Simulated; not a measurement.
## H2O on monolayer 1H WS2, one in a 3x3 cell, started at the site 'bridge S-S (span 3.2 Å)'

Host crystal: monolayer 1H WS2, with a band gap (PBE, scalar-relativistic without spin-orbit coupling).

The numbers are results of PBE (plane waves to 420 eV, PAW), not measurements.

Set-up: 30 atoms; mesh 2x2x1; 0.01 eV smearing; dipole correction on; 1 atoms held, the rest relaxed; no symmetry held; no spin, no spin-orbit, no U, no dispersion correction. At the end no host atom lies within bonding distance. In PBE it is, or lies within 0.03 eV of, the lowest of the starts that converged.

```
Property                                                                                                                 Value
--------------------------------------------------------------------------------------  --------------------------------------
adsorption energy against H2O(g)                                                                                     -0.043 eV
change of the step from the bottom to the top vacuum level, against the clean slab                                     0.15 eV
energy released by relaxation                                                                                          3.08 eV
height of the binding atom over the mean of the host atoms within 0.3 Å of the top one                                 3.315 Å
nearest host atoms of the binding atom                                                   S at 3.63 Å, S at 3.76 Å, S at 4.13 Å
largest move of a host atom                                                                                             0.01 Å
cost                                                                                    about 21 core-minutes (a rough figure)
```

A negative adsorption energy means that the adsorbate is more stable on the surface than in its reference.
